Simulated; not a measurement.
Base system: CdTe in the rock salt structure (space group Fm-3m, No. 225; a = 6.1267 Å; relaxed with 0.1 eV smearing). Axes: x, y, z lie along the cube axes.

(Cell as relaxed with PBE.)

Levels (PAW): PBE (420 eV, spin-orbit coupling left out); PBEsol (420 eV, no spin-orbit coupling).

Each level relaxes its own structure.

| base | PBE | PBEsol |
|---|---|---|
| volume per atom | 28.75 Å³ | 27.01 Å³ |
| lattice parameter a | 6.127 Å | 6.000 Å |
| band gap | zero | zero |

One thing is altered: tensile biaxial strain of 4.83 % in the plane normal to [111], as in epitaxy on a mismatched substrate; the out-of-plane cell vector and the atoms relax.

```tsv
quantity	PBE	PBEsol
out-of-plane strain	-4.75 %	[?]
pressure (mean of the normal stresses, compression positive)	-1.9 GPa	[?]
shortest interatomic distance	3.117 Å	[?]
```

Question: What does PBEsol give?

Answer: 
- out-of-plane strain, PBEsol: -5.09 %
- pressure (mean of the normal stresses, compression positive), PBEsol: -2.2 GPa
- shortest interatomic distance, PBEsol: 3.049 Å

PBE's out-of-plane strain lies 0.34 % above PBEsol's; PBE's pressure lies 0.25 GPa above PBEsol's; PBE's shortest interatomic distance lies 0.0674 Å above PBEsol's (2.2 %). Neither level is exact; PBEsol is the comparison here, not a measurement.

Whether these cells are dynamically stable was not tested. The final runs are not spin-polarised. This is not the structure that CdTe has at room temperature and ambient pressure.
